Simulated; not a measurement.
CsCl-type FeAl, treated with r²SCAN-D4 (PAW).

Run with plane-wave cutoff 560 eV, 18×18×18 k mesh, Fermi–Dirac smearing 0.05 eV, no spin polarisation, scalar-relativistic PAW data made under PBE.

Energies at three volumes about the minimum:

```tsv
V (Å³/atom)	E − E_lowest (meV/atom)
11.164	2.91
11.392	0.00
11.620	2.81
```

Question: Fit a parabola by hand: where is the minimum, what lattice constant follows, and what is the bulk modulus?

Answer: Slopes: (0.00 − 2.91)/(11.392 − 11.164) = -12.763 and (2.81 − 0.00)/(11.620 − 11.392) = 12.325 meV/Å³. Curvature E″ = 2 × (12.325 − (-12.763))/(11.620 − 11.164) = 110.035 meV/Å⁶. From the middle of the first interval, the slope vanishes at V0 = 11.2780 − (-12.763)/110.035 = 11.394 Å³/atom. B = V0 E″ = 11.394 × 110.035 meV/Å³ × 0.1602 GPa per meV/Å³ = 201 GPa. With 2 atoms in the cube, a = (2 × 11.394)^(1/3) = 2.835 Å. The full Birch–Murnaghan fit to all volumes gives V0 = 11.390 Å³/atom and B0 = 201 GPa.

Measured, for comparison: bulk modulus 152 GPa (room temperature, not corrected to a static lattice; as tabulated in Yamada et al. (2019), arXiv:1910.09660); lattice constant a 2.910 Å (room temperature, not corrected to a static lattice; as tabulated in Liu et al. (2023), doi:10.1107/s2414314623010659). Computed (rounded) less measured: bulk modulus +32 %.
